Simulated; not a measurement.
Unnamed-code run on Mg3CdO4 (Pm-3m, 8 atoms in the cell): self-consistent single point.

Level of theory: PBEsol with spin-orbit coupling, PAW files made with PBE (plane waves; the unnamed code).

```yaml
crystal:
  lattice:
    - [4.44664, 0.00000, 0.00000]
    - [0.00000, 4.44664, 0.00000]
    - [0.00000, 0.00000, 4.44664]
  atoms:
    - { symbol: Mg, position: [0.00000, 0.50000, 0.50000] }
    - { symbol: Mg, position: [0.50000, 0.00000, 0.50000] }
    - { symbol: Mg, position: [0.50000, 0.50000, 0.00000] }
    - { symbol: Cd, position: [0.00000, 0.00000, 0.00000] }
    - { symbol: O, position: [0.50000, 0.00000, 0.00000] }
    - { symbol: O, position: [0.00000, 0.50000, 0.00000] }
    - { symbol: O, position: [0.00000, 0.00000, 0.50000] }
    - { symbol: O, position: [0.50000, 0.50000, 0.50000] }
```

Reference input (self-consistent single point, DFT, PBEsol, plane waves, PAW files made with PBE): basis.ecutwfc = 30.9 Ry; kpoints.mp_grid.grid = 6 6 6; hamiltonian.xc = pbesol; hamiltonian.pseudopotentials = {kind: paw} (the program's default PAW files); scf.occupations.method = fixed. This run's input differs from it in these lines:

Unnamed-code input:
```diff
@@ -23,3 +23,6 @@
     paw: { folder: ./paw }
-    kind: paw
+    kind: paw_fr
+magnetization:
+  noncollinear: true
+  spin_orbit: true
 scf:
```

Log, with long lists cut:

```
SCF iter   1: F=—  HF=-16174.902009 eV  |F-HF|=—  |Δ(HF+E_count)|=         —  Δρ=8.51e-2  dr2=4.10e0  dr2_m=0.00e0 (ungated)  ethr=3.10e-3  |M|=0.00e0 ∫|m|=0.00e0 μB  |m|>n=0.0e0 m-floor=0.0e0 τ_xc=0.0e0  β_m=0.30  ⟨swp⟩=5.2  Hψ=3473  notcnv=0  defer=216
all-band conjugate gradients solve this SCF's bands
preconditioner: auto → Resta (q_TF=auto, 2.651 Å⁻¹)
spin=Noncollinear: Resta preconditioning applied to the charge; magnetization (m_x, m_y, m_z) channels mix plain (no charge-response kernel on spin).
   [... lines left out ...]
SCF iter   8: F=—  HF=-16173.961721 eV  |F-HF|=—  |Δ(HF+E_count)|=   4.34e-6  Δρ=3.72e-5  dr2=1.00e-6  dr2_m=0.00e0 (ungated)  ethr=2.39e-8  |M|=0.00e0 ∫|m|=0.00e0 μB  |m|>n=0.0e0 m-floor=0.0e0 τ_xc=0.0e0  β_m=0.87  ⟨swp⟩=2.0  Hψ=1156  notcnv=0  defer=204
SCF iter   9: F=-16173.961721 eV  HF=-16173.961721 eV  |F-HF|=6.30e-9  |Δ(HF+E_count)|=   3.66e-7  Δρ=4.79e-6  dr2=2.48e-8  dr2_m=0.00e0 (ungated)  ethr=1.35e-10  |M|=0.00e0 ∫|m|=0.00e0 μB  |m|>n=0.0e0 m-floor=0.0e0 τ_xc=0.0e0  ⟨swp⟩=12.6  Hψ=5001  notcnv=0
SCF 1 converged in 9 iterations: F = -16173.961721 eV  dr2 = 2.48e-8
Magnetization: |M| = 0.0000 μB,  M = (+0.0000, +0.0000, +0.0000) μB
Absolute magnetization: 0.0000 μB (∫|m|)
  site 0: m = (+0.0000, +0.0000, +0.0000) μB, |m| = 0.0000 μB  (R = 0.92 Å)
  site 1: m = (+0.0000, +0.0000, +0.0000) μB, |m| = 0.0000 μB  (R = 0.92 Å)
  site 2: m = (+0.0000, +0.0000, +0.0000) μB, |m| = 0.0000 μB  (R = 0.92 Å)
  site 3: m = (+0.0000, +0.0000, +0.0000) μB, |m| = 0.0000 μB  (R = 0.92 Å)
  site 4: m = (+0.0000, +0.0000, +0.0000) μB, |m| = 0.0000 μB  (R = 0.92 Å)
  site 5: m = (+0.0000, +0.0000, +0.0000) μB, |m| = 0.0000 μB  (R = 0.92 Å)
  site 6: m = (+0.0000, +0.0000, +0.0000) μB, |m| = 0.0000 μB  (R = 0.92 Å)
  site 7: m = (+0.0000, +0.0000, +0.0000) μB, |m| = 0.0000 μB  (R = 0.92 Å)
Free energy (F): -16173.961721 eV
   [... lines left out ...]
Fermi energy:    9.887000 eV
   [... lines left out ...]
  atom   1  Mg     0.00000000     0.00000000     0.00000000
   [... zero for the other atoms too ...]
--- Stress (GPa, compression-positive) ---
       -5.253910       0.000000       0.000000
        0.000000      -5.253910       0.000000
        0.000000       0.000000      -5.253910
  P = ⅓ Tr σ = -5.2539 GPa (-52.539 kbar)
  The stress holds the Pulay correction. Without it, at fixed plane waves, as pw.x and ABINIT print it: P = -5.6380 GPa
```

The run converged in 9 iterations. Against the reference run the pressure hardly changes (-5.24 to -5.25 GPa) and the gap on the mesh moves little (0.977 to 0.970 eV).

The starting cell comes from a database of computed structures (which also holds hypothetical and non-ambient phases and stackings), without a prior relaxation at this level. With a pressure of about -5 GPa the cell is away from its equilibrium volume at this level. The unnamed code's pressure includes its estimate of the finite-basis (Pulay) stress.
